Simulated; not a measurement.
Consider a 16-atom cell of (K,Rb)Cl started in the rock salt structure, site fractions K 0.500, Rb 0.500, short-range order -0.17 among the nearest mixed sites of the first mixed sublattice (0 is random, a negative value favours unlike neighbours), space group Imma at the end, an ordered arrangement that its symmetry holds. Its relaxed structure:

```xyz
16
Lattice="-0.0001 6.5384 6.5383 6.5383 0.0000 6.5383 6.5383 6.5384 -0.0001" Properties=species:S:1:pos:R:3 pbc="T T T"
K      0.0000     0.0000     0.0000
K      3.2692     3.2692     0.0000
Rb     3.2691     0.0000     3.2691
K      6.5383     3.2692     3.2691
Rb     0.0000     3.2692     3.2692
Rb     3.2691     6.5384     3.2691
Rb     3.2691     3.2692     6.5383
K      6.5383     6.5384     6.5383
Cl     3.3169     3.2692     3.2213
Cl     6.5383     6.4909     3.2691
Cl     6.5852     3.2692     6.4913
Cl     9.8074     6.4909     6.5383
Cl     3.2691     6.5859     6.5383
Cl     6.4913     9.8076     6.5852
Cl     6.5383     6.5859     9.8074
Cl     9.7596     9.8076     9.8552
```

Method: PBE (plane waves to 420 eV, PAW). Spin–orbit coupling is left out; PBE gaps are too small against experiment. Its k-point mesh 4×4×4, Fermi–Dirac width 0.01 eV.

Q: Work out the volume per atom and the bond lengths from the relaxed structure above, and predict the alloy's PBE gap.

A: The volume per atom is 34.94 Å³, the Cl–K bonds (within 1.22 times the sum of covalent radii) is 3.246 Å on average, from 3.222 to 3.270 (24) and the Cl–Rb bonds (within 1.22 times the sum of covalent radii) is 3.293 Å on average, from 3.270 to 3.317 (24). The PBE gap over the mesh and listed points off it is 4.91 eV.
